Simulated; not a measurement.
# Sensitivity of a calculation on Ti3SiC2 (P6_3/mmc, 12 atoms in the cell) to its settings

```xyz
12
Lattice="3.1245 0.0000 0.0000 -1.5622 2.7059 0.0000 0.0000 0.0000 18.0096" Properties=species:S:1:pos:R:3 pbc="T T T"
Ti     1.5622     0.9020     6.5721
Ti     0.0000     1.8039    11.4375
Ti     0.0000     1.8039    15.5768
Ti     1.5622     0.9020     2.4327
Ti     0.0000     0.0000     9.0048
Ti     0.0000     0.0000     0.0000
Si     0.0000     0.0000    13.5072
Si     0.0000     0.0000     4.5024
C      0.0000     1.8039     7.6993
C      1.5622     0.9020    10.3103
C      1.5622     0.9020    16.7041
C      0.0000     1.8039     1.3055
```

Base run A: PBE, PAW files, self-consistent single point.

Its settings: basis.ecutwfc = 420 eV; kpoints.mp_grid.grid = 8 8 2; hamiltonian.xc = pbe; hamiltonian.pseudopotentials = {kind: paw} (the program's default PAW files); scf.occupations.method = methfessel_paxton; scf.occupations.width = 0.272 eV.

The starting cell comes from a database of computed structures (which also holds hypothetical and non-ambient phases and stackings), without a prior relaxation at this level. Its lattice was rescaled by a random factor within 2.5 % of one. Spin polarisation is off. In the base run, with a pressure of about -9 GPa the cell is away from its equilibrium volume at this level. The program's pressure includes its estimate of the finite-basis (Pulay) stress.

ΔF is the free energy per atom less that of run A. A dash stands where there is no value to compare (another energy zero or no entropy term, no result, no spin, no clean gap, or a mesh too coarse for one). Absolute energies have different zeros for different potentials, functionals, Hubbard and dispersion terms and are not compared across them.

Run A gave: pressure (GPa) -8.92; largest force (eV/Å) 0.354.

Runs:
- B: opposed starting moments (1 1 -1 -1 -1 1 0 0 0 0 0 0 μB); magnetization.spin_polarized: default → true
- C: scf.occupations.width: 0.272 eV → 0.15 eV
- D: scf.convergence.dr2_threshold: default (1e-07 eV) → 1e-05 eV
- E: hamiltonian.dispersion: default → d4 [PBE-D4]
- F: scf.mixing.preconditioner: default (the program chose Kerker) → kerker

### Question
What does run C change against A?

### Answer
The free energy goes up by 1.1 meV/atom, the pressure moves little (-8.92 to -8.96 GPa) and the largest force goes from 0.354 to 0.380 eV/Å.

```csv
run,ΔF (meV/atom),pressure (GPa),largest force (eV/Å)
A,0.00,-8.92,0.354
B,0.00,-8.92,0.354
C,1.05,-8.96,0.380
D,0.00,-8.92,0.355
E,–,-12.60,0.387
F,0.00,-8.92,0.354
```

Keys are those of the program.
